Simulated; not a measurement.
Starting structure for the (21-32) surface of hcp Y in its 1x1 cell, outermost plane spacing 0.74 Å in the ideal cut.

```yaml
crystal:
  lattice:
    - [6.75235, 0.00000, 0.00000]
    - [2.78968, 8.82881, 0.00000]
    - [0.00000, 0.00000, 27.00000]
  atoms:
    - { symbol: Y, position: [0.61614, 0.64645, 0.30253] }
    - { symbol: Y, position: [0.08068, 0.73227, 0.32977] }
    - { symbol: Y, position: [0.31295, 0.02518, 0.34339] }
    - { symbol: Y, position: [0.77750, 0.11100, 0.37062] }
    - { symbol: Y, position: [0.00977, 0.40391, 0.38424] }
    - { symbol: Y, position: [0.47432, 0.48973, 0.41148] }
    - { symbol: Y, position: [0.70659, 0.78264, 0.42510] }
    - { symbol: Y, position: [0.17113, 0.86845, 0.45233] }
    - { symbol: Y, position: [0.40341, 0.16136, 0.46595] }
    - { symbol: Y, position: [0.86795, 0.24718, 0.49319] }
    - { symbol: Y, position: [0.10022, 0.54009, 0.50681] }
    - { symbol: Y, position: [0.56477, 0.62591, 0.53405] }
    - { symbol: Y, position: [0.79704, 0.91882, 0.54767] }
    - { symbol: Y, position: [0.26159, 0.00463, 0.57490] }
    - { symbol: Y, position: [0.49386, 0.29754, 0.58852] }
    - { symbol: Y, position: [0.95840, 0.38336, 0.61576] }
    - { symbol: Y, position: [0.19068, 0.67627, 0.62938] }
    - { symbol: Y, position: [0.65522, 0.76209, 0.65661] }
    - { symbol: Y, position: [0.88749, 0.05500, 0.67023] }
    - { symbol: Y, position: [0.35204, 0.14082, 0.69747] }
```

Method: PBE (plane waves to 420 eV, PAW).

Slab: 20 atoms, 10.7 Å thick at the start; k 6x5x1, smearing 0.1 eV, dipole-corrected; all atoms relaxed; start symmetry kept, larger cells not searched; no spin, no spin-orbit, no U.

Question: Which atoms move most when this structure relaxes, how far, and what energy is gained?

Answer: the energy falls by 0.33 eV. Moves over a fifth of the largest (Å, atoms counted from 1):

```csv
atom,Δx,Δy,Δz
Y1,-0.09,-0.30,0.26
Y20,0.09,0.30,-0.26
Y3,0.04,-0.17,0.05
Y18,-0.04,0.17,-0.05
Y6,0.03,0.00,0.15
Y15,-0.03,0.00,-0.15
Y2,-0.02,0.05,0.14
Y19,0.02,-0.05,-0.14
Y5,0.12,0.02,0.04
Y16,-0.12,-0.02,-0.04
Y4,0.05,0.08,0.01
Y17,-0.05,-0.08,-0.01
```

Path of the relaxation:

```
step  E − E_final (eV)  largest force component (eV/Å)
----  ----------------  ------------------------------
1                0.330                           0.522
2                0.052                           0.110
3                0.020                           0.080
4                0.004                           0.036
5                0.000                           0.014
```
